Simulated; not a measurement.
## Response to strain in BP

Base system: BP in the zinc blende structure (space group F-43m, No. 216; a = 4.5202 Å). Axes: x, y, z lie along the cube axes.

Strains are applied to the cell and any free atomic positions relax; under biaxial strain the out-of-plane vector relaxes too.

The values are results of PBEsol, PAW, 420 eV (no spin-orbit coupling), not measurements.

Notes on the quantities. energy relative to the base: free energy F.

```csv
"biaxial strain, plane normal [001], relaxed out of plane (%)",energy relative to the base (meV/atom)
0,0.0
0.5,0.7
1,2.8
1.5,?
2,10.8
2.5,16.7
3,23.8
```

Q: Fit ΔE = Aε² + Bε³ (ε in %) to the rows shown and predict the withheld row.

A: Least squares on the printed values gives A = 2.82 and B = -0.059 meV/atom (largest residual 0.0 meV/atom); this predicts 6.1 meV/atom, and the run gives 6.1 meV/atom, in agreement.

No phonon test of stability was made.
